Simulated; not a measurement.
Consider NbC in the rock salt structure (space group Fm-3m, No. 225; relaxed with 0.1 eV smearing).

```yaml
crystal:
  lattice:
    - [0.00000, 2.24108, 2.24108]
    - [2.24108, 0.00000, 2.24108]
    - [2.24108, 2.24108, 0.00000]
  atoms:
    - { symbol: C, position: [0.00000, 0.00000, 0.00000] }
    - { symbol: Nb, position: [0.50000, 0.50000, 0.50000] }
```

Cartesian axes are those of the cell as printed.

All numbers come from r2SCAN, scalar-relativistic without spin-orbit coupling.

Modification: every lattice vector is shortened by 1.40 %, atoms relaxed at fixed cell.

**Question.** Predict the stress tensor and what it implies for the stiffness.

**Answer.** Stress of the strained cell less that of the base (GPa, compression positive):
```
   14.4     0.0     0.0
    0.0    14.4     0.0
    0.0     0.0    14.4
```

Then B = −ΔP/(ΔV/V₀) with ΔV/V₀ = -0.0414 gives secant stiffness values (nonlinear terms included at this strain): B ≈ 347 GPa.

As a check, the harmonic strain energy −½ V₀ Δσ:ε is 21 meV/atom; the computed energy rise is 20 meV/atom.

No phonon test of stability was made. The final runs are not spin-polarised.
